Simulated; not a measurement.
**K2Se, pressure series**

Consider K$_{2}$Se in the anti-fluorite structure (space group Fm-3m, No. 225).

```
K2Se
1.0
    0.00000     3.80484     3.80484
    3.80484     0.00000     3.80484
    3.80484     3.80484     0.00000
K Se
2 1
Direct
  0.25000   0.25000   0.25000
  0.75000   0.75000   0.75000
  0.00000   0.00000   0.00000
```

Cell and atoms are relaxed at each pressure.

The values are results of an electronic-structure code, PBEsol, PAW, cutoff 420 eV, no spin-orbit coupling, not measurements.

| P (GPa) | V (Å³/atom) |
|---|---|
| -1.99 | 43.290 |
| -1.00 | 39.265 |
| 0.30 | 36.129 |
| 0.71 | 35.396 |
| 1.52 | 34.121 |
| 3.00 | 32.282 |
| 5.01 | 30.409 |
| 7.50 | 28.657 |
| 10.00 | 27.288 |

Q: Fit a third-order Birch–Murnaghan equation of state.

A: Least squares on P(V) = (3B₀/2)[(V₀/V)^(7/3) − (V₀/V)^(5/3)]·[1 + (3/4)(B₀′ − 4)((V₀/V)^(2/3) − 1)] gives V₀ = 36.75 Å³/atom, B₀ = 17 GPa and B₀′ = 4.4.

Between the base and pressure 1.5 GPa the gap moves from 2.11 eV to 2.26 eV, a mean slope of 100 meV/GPa.

Load acts through the strain it causes; cell and atoms are relaxed under it. No phonon test of stability was made. Competing high-pressure phases were not computed.
